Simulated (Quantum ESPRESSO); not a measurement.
# One base run on SrFe₂AsP (P1, 5 atoms in the cell) and variants with one or two settings moved

```yaml
crystal:
  lattice:
    - [-1.94053, 1.94053, 5.80999]
    - [1.94053, -1.94053, 5.80999]
    - [1.94053, 1.94053, -5.80999]
  atoms:
    - { symbol: Sr, position: [0.99690, 0.98165, 0.97128] }
    - { symbol: Fe, position: [0.26672, 0.77320, 0.52523] }
    - { symbol: Fe, position: [0.76163, 0.27582, 0.53365] }
    - { symbol: P, position: [0.32515, 0.33812, 0.96771] }
    - { symbol: As, position: [0.64962, 0.63122, 0.00213] }
```

Base run A: PBEsol, GBRV 1.5 ultrasoft (PBESOL) pseudopotentials in Quantum ESPRESSO 7.5, self-consistent single point.

Its settings: ecutwfc = 50 Ry; ecutrho = 400 Ry; occupations = smearing; smearing = fd; degauss = 0.0073499 Ry; K_POINTS = automatic 4 4 6 0 0 0; conv_thr = 1e-09 Ry; mixing_beta = 0.7.

The starting cell comes from a database of computed structures (which also holds hypothetical and non-ambient phases and stackings), without a prior relaxation at this level. Its atoms were displaced at random from the sites of space group no. 107. Spin polarisation is off, so a magnetic state, if there is one, cannot be reached. In the base run, with a pressure of about -5 GPa the cell is away from its equilibrium volume at this level. In the base run, forces exceed 1 eV/Å.

ΔF is the free energy per atom less that of run A. 

Run A gave: pressure (GPa) -5.46; largest force (eV/Å) 1.666; k-points 128.

Runs:
- B: ecutrho: 400 Ry → 100 Ry
- C: smearing: fd → gauss; degauss: 0.0073499 Ry → 0.02205 Ry
- D: degauss: 0.0073499 Ry → 0.002205 Ry; K_POINTS: automatic 4 4 6 0 0 0 → automatic 4 4 5 0 0 0
- E: conv_thr: 1e-09 Ry → 7.3e-08 Ry

Problem. What does run B change against A?

Solution. The free energy goes up by 7.6 meV/atom, the pressure goes from -5.46 to -6.39 GPa and the largest force goes from 1.666 to 1.676 eV/Å.

Problem. What does run E change against A?

Solution. The free energy hardly moves (within 1 meV/atom), the pressure goes from -5.46 to -5.34 GPa and the largest force hardly changes (1.666 to 1.665 eV/Å).

```tsv
run	ΔF (meV/atom)	pressure (GPa)	largest force (eV/Å)	k-points
A	0.00	-5.46	1.666	128
B	7.6	-6.39	1.676	128
C	-4.3	-5.42	1.666	128
D	11.6	-5.52	1.673	137
E	0.00	-5.34	1.665	128
```
